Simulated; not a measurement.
The starting structures come from a database of crystals and need not be the phases stable at ambient conditions.

# Evanescent states of SnPbF4 (P4/nmm, not sure to be the ambient phase, 12 atoms a cell, 16.5 Å³ an atom, -2 GPa at this level) along the normal of (001)

All values below come from r2SCAN (plane waves, PAW).

The gap is the functional's own, uncorrected, and κ follows it; spin-orbit coupling is left out. Mid-gap values are interpolated between the computed energies.

Energies count from the valence-band top; κ is the least over a 8×8 mesh across the current.

```tsv
E (eV)	κ (1/Å)	where
0.09	0.250	Γ
0.27	0.302	Γ
0.45	0.354	Γ
0.63	0.405	Γ
0.81	0.409	Γ
0.99	?	Γ
1.17	?	Γ
1.35	0.409	Γ
1.53	0.405	Γ
1.71	?	Γ
1.89	?	Γ
2.07	?	Γ
2.25	?	Γ
2.43	?	Γ
2.61	?	Γ
2.79	?	Γ
2.97	0.317	Γ
3.15	0.295	Γ
3.33	0.269	Γ
3.51	0.234	Γ
3.69	0.149	off Γ
```

### Question
Complete the blanks.

### Answer

- 0.99, κ (1/Å): 0.411
- 1.17, κ (1/Å): 0.411
- 1.71, κ (1/Å): 0.400
- 1.89, κ (1/Å): 0.394
- 2.07, κ (1/Å): 0.386
- 2.25, κ (1/Å): 0.376
- 2.43, κ (1/Å): 0.364
- 2.61, κ (1/Å): 0.351
- 2.79, κ (1/Å): 0.335
